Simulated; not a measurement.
Structure of amorphous Si24O51W (periodic cell): The frame is taken from the quench, at a set temperature of 300 K (mean kinetic temperature of the stretch 335 K), run with the CHGNet potential and a short-range wall. O atoms were pushed apart under 1.9 Å during the dynamics, to hinder bonds among them. The volume is set by the preparation, not predicted. It is a model cell: composition and starting density were chosen by hand, and all elements were melted together. The stretch lasted under a few ps.

```yaml
crystal:
  lattice:
    - [10.45806, 0.00000, 0.00000]
    - [0.00000, 10.45806, 0.00000]
    - [0.00000, 0.00000, 10.45806]
  atoms:
    - { symbol: Si, position: [0.70007, 0.06793, 0.15974] }
    - { symbol: Si, position: [0.05229, 0.24678, 0.42358] }
    - { symbol: Si, position: [0.43758, 0.12748, 0.74441] }
    - { symbol: Si, position: [0.59392, 0.67713, 0.92081] }
    - { symbol: Si, position: [0.57412, 0.24632, 0.34221] }
    - { symbol: Si, position: [0.20668, 0.90092, 0.04400] }
    - { symbol: Si, position: [0.95282, 0.54110, 0.15972] }
    - { symbol: Si, position: [0.30297, 0.29069, 0.97917] }
    - { symbol: Si, position: [0.31523, 0.16159, 0.46369] }
    - { symbol: Si, position: [0.82927, 0.31408, 0.03074] }
    - { symbol: Si, position: [0.06434, 0.85891, 0.77096] }
    - { symbol: Si, position: [0.55294, 0.43907, 0.09192] }
    - { symbol: Si, position: [0.18420, 0.12002, 0.21438] }
    - { symbol: Si, position: [0.50845, 0.67868, 0.64297] }
    - { symbol: Si, position: [0.67919, 0.23217, 0.61918] }
    - { symbol: Si, position: [0.02997, 0.38379, 0.85337] }
    - { symbol: Si, position: [0.09872, 0.73255, 0.25725] }
    - { symbol: Si, position: [0.81741, 0.85249, 0.34062] }
    - { symbol: Si, position: [0.73536, 0.50919, 0.57302] }
    - { symbol: Si, position: [0.89450, 0.03327, 0.57266] }
    - { symbol: Si, position: [0.69715, 0.58988, 0.30650] }
    - { symbol: Si, position: [0.50647, 0.94460, 0.96970] }
    - { symbol: Si, position: [0.89073, 0.65168, 0.90836] }
    - { symbol: Si, position: [0.01176, 0.47639, 0.57736] }
    - { symbol: O, position: [0.39255, 0.56922, 0.60831] }
    - { symbol: O, position: [0.71710, 0.73828, 0.35344] }
    - { symbol: O, position: [0.90991, 0.28489, 0.89507] }
    - { symbol: O, position: [0.99746, 0.39247, 0.44308] }
    - { symbol: O, position: [0.41806, 0.37149, 0.03319] }
    - { symbol: O, position: [0.58059, 0.81240, 0.99298] }
    - { symbol: O, position: [0.42927, 0.79307, 0.56314] }
    - { symbol: O, position: [0.17280, 0.77597, 0.12826] }
    - { symbol: O, position: [0.74087, 0.37484, 0.65483] }
    - { symbol: O, position: [0.16378, 0.36580, 0.93074] }
    - { symbol: O, position: [0.06642, 0.20782, 0.27480] }
    - { symbol: O, position: [0.59769, 0.04863, 0.04061] }
    - { symbol: O, position: [0.60110, 0.10854, 0.27570] }
    - { symbol: O, position: [0.78529, 0.11970, 0.64032] }
    - { symbol: O, position: [0.74253, 0.63426, 0.88865] }
    - { symbol: O, position: [0.13418, 0.00894, 0.12364] }
    - { symbol: O, position: [0.52153, 0.56178, 0.98620] }
    - { symbol: O, position: [0.97058, 0.52932, 0.84841] }
    - { symbol: O, position: [0.14700, 0.89772, 0.89939] }
    - { symbol: O, position: [0.56318, 0.34370, 0.22455] }
    - { symbol: O, position: [0.55546, 0.21890, 0.71263] }
    - { symbol: O, position: [0.49567, 0.72099, 0.79636] }
    - { symbol: O, position: [0.18874, 0.74590, 0.39050] }
    - { symbol: O, position: [0.67284, 0.24528, 0.46340] }
    - { symbol: O, position: [0.84542, 0.55168, 0.27111] }
    - { symbol: O, position: [0.67121, 0.49892, 0.42973] }
    - { symbol: O, position: [0.99658, 0.97331, 0.68071] }
    - { symbol: O, position: [0.26931, 0.20236, 0.10495] }
    - { symbol: O, position: [0.17157, 0.78588, 0.67666] }
    - { symbol: O, position: [0.82371, 0.92678, 0.47947] }
    - { symbol: O, position: [0.09118, 0.57869, 0.22300] }
    - { symbol: O, position: [0.93545, 0.40317, 0.09809] }
    - { symbol: O, position: [0.35587, 0.09932, 0.60497] }
    - { symbol: O, position: [0.81286, 0.17472, 0.10589] }
    - { symbol: O, position: [0.03647, 0.37485, 0.69137] }
    - { symbol: O, position: [0.96525, 0.13680, 0.47995] }
    - { symbol: O, position: [0.48000, 0.98711, 0.81170] }
    - { symbol: O, position: [0.78244, 0.94717, 0.21758] }
    - { symbol: O, position: [0.19246, 0.25002, 0.49749] }
    - { symbol: O, position: [0.43425, 0.24852, 0.41925] }
    - { symbol: O, position: [0.88502, 0.56782, 0.58642] }
    - { symbol: O, position: [0.94305, 0.77194, 0.82878] }
    - { symbol: O, position: [0.96263, 0.79299, 0.30480] }
    - { symbol: O, position: [0.36273, 0.94097, 0.03451] }
    - { symbol: O, position: [0.13774, 0.56105, 0.55512] }
    - { symbol: O, position: [0.92723, 0.65418, 0.05831] }
    - { symbol: O, position: [0.59277, 0.56542, 0.20071] }
    - { symbol: O, position: [0.68844, 0.37950, 0.01726] }
    - { symbol: O, position: [0.34628, 0.20786, 0.85083] }
    - { symbol: O, position: [0.27617, 0.06818, 0.33106] }
    - { symbol: O, position: [0.65234, 0.63104, 0.63044] }
    - { symbol: W, position: [0.26501, 0.69403, 0.54983] }
```

The numbers are results of PBE, scalar-relativistic without spin-orbit coupling (plane waves to 420 eV, PAW), not measurements. Sampling: the zone centre alone; Fermi-Dirac width 0.02 eV; no spin polarisation.

What static pressure (without the ions' kinetic part) does the frame have on this sampling and cutoff?

-2.74 GPa

What forces act on the atoms?


```
atom     Fx     Fy     Fz
----  -----  -----  -----
Si1    0.34   1.33  -0.40
Si2    0.85   1.13   0.46
Si3   -2.70  -1.12   0.92
Si4   -1.27  -0.54  -1.03
Si5   -1.73  -0.01  -0.28
Si6    1.92   0.83  -0.99
Si7   -0.93   0.04   1.71
Si8   -1.13  -0.87  -0.12
Si9    0.73  -0.35   0.02
Si10  -1.23  -1.89  -0.70
Si11  -1.73   0.52   1.14
Si12   0.80   0.45  -0.16
Si13   1.19   2.65  -1.28
Si14  -0.70   0.38   2.78
Si15   1.37   0.85  -0.55
Si16  -1.34  -0.19  -1.19
Si17  -0.48  -0.78   0.04
Si18   1.17   1.02  -0.95
Si19   0.90   0.34   0.05
Si20   0.05   0.42  -0.32
Si21   1.48  -0.38  -0.53
Si22  -1.18   1.19  -1.21
Si23   1.85  -1.49  -0.57
Si24  -1.32  -1.98  -0.39
O25   -1.34   1.05  -0.73
O26   -1.02   0.07   0.18
O27    0.41   0.50   0.24
O28   -0.15  -0.39   0.38
O29    0.65   0.59   0.26
O30    0.78   0.13   0.53
O31   -1.63  -0.96  -0.75
O32    0.51   0.05   0.18
O33   -0.70   0.66  -0.33
O34    0.85  -0.34  -0.07
O35    1.01  -0.37  -1.01
O36    0.57  -0.17  -0.04
O37    0.91  -0.56  -0.33
O38   -0.61  -0.40   1.06
O39   -1.93   0.70  -0.22
O40   -1.38  -0.24   0.39
O41    0.27  -0.14  -0.18
O42    0.03   0.69   1.03
O43   -0.31  -0.11  -1.07
O44    0.15  -0.52   0.59
O45    1.26   0.22  -0.89
O46    1.06  -1.23  -1.39
O47    2.16  -0.27   1.86
O48   -0.31  -0.05   0.13
O49   -0.22  -0.16  -0.40
O50    0.16  -0.22   1.42
O51    0.24  -0.88   0.18
O52   -1.04  -0.17   0.78
O53    1.32  -1.01  -1.59
O54    0.62  -0.04   0.11
O55   -0.40  -0.15   0.64
O56    0.94  -0.02   0.53
O57    0.54  -0.32   0.71
O58   -1.31  -0.75   0.66
O59    0.61  -0.56   0.91
O60   -0.52  -1.44   0.95
O61    0.22   1.04   0.91
O62   -0.03  -0.38   0.42
O63   -0.49  -0.23  -0.65
O64    0.39   0.01  -0.52
O65   -0.59  -0.52  -0.42
O66    1.43   1.65  -1.25
O67    0.40   0.47  -0.12
O68   -1.30  -1.01   0.09
O69    3.13   2.50   0.04
O70   -0.24   1.03  -0.43
O71   -0.29   0.37  -0.63
O72    0.12   0.33   0.18
O73    0.45  -0.61  -0.66
O74    0.06   0.64   1.78
O75    0.06  -0.31  -0.31
W76   -2.41   0.29   0.41
```
(forces in eV/Å)
